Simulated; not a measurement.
Input and output of a self-consistent single point for Ga2O3 (P1, 10 atoms in the cell) (unnamed code).

Method of the run: HSE06, PAW files made with PBE (plane waves; the unnamed code).

```xyz
10
Lattice="2.4987 1.4426 4.4836 -2.4987 1.4426 4.4836 0.0000 -2.8853 4.4836" Properties=species:S:1:pos:R:3 pbc="T T T"
Ga    -0.0069     0.0197    11.5074
Ga    -0.0105    -0.0099     1.9424
Ga    -0.0039    -0.0029     8.6238
Ga     0.0071     0.0105     4.7893
O      0.7458     1.5902     5.6065
O     -0.7721    -1.5700     7.8787
O     -1.7299    -0.1442     5.6231
O      1.7398     0.1385     7.8435
O      0.9887    -1.4625     5.6099
O     -0.9582     1.4306     7.8287
```

Reference input (self-consistent single point, DFT, PBE0, plane waves, PAW files made with PBE): basis.ecutwfc = 420 eV; kpoints.mp_grid.grid = 3 3 3; hamiltonian.xc = pbe0; hamiltonian.pseudopotentials = {kind: paw} (the program's default PAW files); scf.occupations.method = fixed. This run's input differs from it in these lines:

Unnamed-code input:
```diff
@@ -22,3 +22,3 @@
 hamiltonian:
-  xc: pbe0
+  xc: hse06
   pseudopotentials: { paw: { folder: ./paw }, kind: paw }
```

Output (repeated stretches shortened):

```
   [... inner SCF lines left out ...]
SCF 1 stopped early in 5 iterations: F = -18539.746532 eV  dr2 = 7.79e-4
Functional: x = pbe(κ = 0.804, μ = 0.2195149727645171) + 0.25 (exact − pbe) at short range (hse, ω = 0.20786987370883472 Å⁻¹), c = pbe(β = 0.06672455060314922); HSE06 as pw.x's `hse` composes it (authors' and Libxc's form: `xc: wpbeh`)
Exchange kernel: α = 0.2500, screened, ω = 0.2079 Å⁻¹, Wigner–Seitz truncation, v(0) = 1021.2519 eV·Å³, q-mesh 3×3×3, nearest image of the exchange supercell L = 14.99 Å, pair-density grid 24×24×24, without the augmentation charges, whose exchange [...]
   [... lines left out ...]
hybrid outer 2: dexx = +4.484e-6 eV, tail = 1.27e-7 eV, Δε = 3.53e-3 eV (about 9.43e-5 eV left of the loop's levels), ΔF = 2.91e-3 eV/Å (tail 9.11e-4)
Exchange kernel: α = 0.2500, screened, ω = 0.2079 Å⁻¹, Wigner–Seitz truncation, v(0) = 1021.2519 eV·Å³, q-mesh 3×3×3, nearest image of the exchange supercell L = 14.99 Å, pair-density grid 24×24×24, without the augmentation charges, whose exchange [...]
SCF 4 converged in 2 iterations: F = -18541.111309 eV  dr2 = 2.14e-9
hybrid outer 3: dexx = +4.536e-9 eV, tail = 6.78e-9 eV, Δε = 1.57e-4 eV (about 3.73e-5 eV left of the loop's levels), ΔF = 5.83e-5 eV/Å (tail 1.26e-4)
hybrid SCF converged: 3 outer / 16 inner (+5 warm-up), last move |dexx| = 4.54e-9 eV, tail = 6.78e-9 eV
Stability not checked (fock_operator)
Free energy (F): -18541.111309 eV
Frozen-core exchange: fock
Internal energy: -18541.111309 eV  (E = F + TS)
E sigma→0 (E₀):  -18541.111309 eV
Fermi energy:    7.844812 eV
--- Forces (eV/Å), atoms counted from 1 ---
  atom   1  Ga     0.11504477    -0.29067290    -0.25108593
  atom   2  Ga     0.09024014     0.12415577    -0.12759040
  atom   3  Ga     0.11236632     0.06106811     0.61975585
  atom   4  Ga    -0.03188825    -0.16670969     0.13958672
   [... lines left out ...]
  atom  10  O     -0.38655173     0.25375445     0.20501484
--- Stress (GPa, compression-positive) ---
       -2.048097      -0.065888      -0.092851
       -0.065888      -0.859474       0.398504
       -0.092851       0.398504      -1.423456
  P = ⅓ Tr σ = -1.4437 GPa (-14.437 kbar)
  The stress holds the Pulay correction. Without it, at fixed plane waves, as pw.x and ABINIT print it: P = -1.8640 GPa
```

The run converged, with 21 iterations in all over 4 SCF loops. Against the reference run the pressure goes from -1.55 to -1.44 GPa, the largest force goes from 0.622 to 0.633 eV/Å and the gap on the mesh goes from 5.307 to 4.582 eV.

The starting cell comes from a database of computed structures (which also holds hypothetical and non-ambient phases and stackings), without a prior relaxation at this level. Its atoms were displaced at random from the sites of space group no. 167. The unnamed code's pressure includes its estimate of the finite-basis (Pulay) stress.

Cost on one core of a shared machine: roughly 3 min.
